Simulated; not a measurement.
Consider BAs in the zinc blende structure (space group F-43m, No. 216).

```
BAs
1.0
    0.00000     2.38395     2.38395
    2.38395     0.00000     2.38395
    2.38395     2.38395     0.00000
B As
1 1
Direct
  0.00000   0.00000   0.00000
  0.25000   0.25000   0.25000
```

Cartesian axes are those of the cell as printed.

Calculations: DFT with PBEsol, PAW potentials and a 420 eV plane-wave cutoff, no SOC.

The change: biaxial strain +2.08 %, plane normal [111], relaxed out of plane (Cartesian); in-plane vectors clamped, the third vector and the atoms free.

Problem. Estimate the effect on the energy relative to the base, hole mass and ratio −ε⊥/ε∥.

Solution. The energy grows by 13 meV/atom; the hole mass comes out as 0.12 mₑ out of plane, 0.47 mₑ in plane (at Γ); the ratio −ε⊥/ε∥ amounts to 0.23.

The levels and masses belong to the bands next to the band gap. Masses are band curvatures over ±0.01 Å⁻¹ around the edge. No phonon test of stability was made.
